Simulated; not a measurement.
SrO2 (I4/mmm, No. 139; cell taken from a computed entry), treated with HSE06 (PAW).

Settings: plane-wave cutoff 500 eV, 8×8×8 k mesh, gaussian smearing 0.02 eV, scalar-relativistic PAW data made under PBE.

Cell (relaxed at this level):

SrO2 is taken in the tetragonal space group I4/mmm (No. 139), Pearson symbol tI6. Lattice parameters: a = b = 3.5379 Å, c = 6.6981 Å, α = β = γ = 90.00°. Sr on 2a is coordinated by 10 O at 2.607–2.616 Å. O on 4e sees 1 O at 1.466 Å and 5 Sr at 2.607–2.616 Å. (Neighbours: up to the widest gap in distance over summed covalent radii, below 1.35, at either atom; cation-cation and far metal-metal contacts left out.)
(The calculation used a cell of 3 atoms; values per cell refer to that cell.)

Task: What does this level give for the band gap?

Result: 
* **band gap**: 4.59 eV (on the SCF k mesh)

Note: the relaxation could not lower the start's symmetry, so the cell can be a saddle point above a distorted one.

Spin–orbit coupling is not included.

Static lattice: no zero-point or thermal effects.

Cost on a shared machine: about 9 core-minutes (a rough figure).
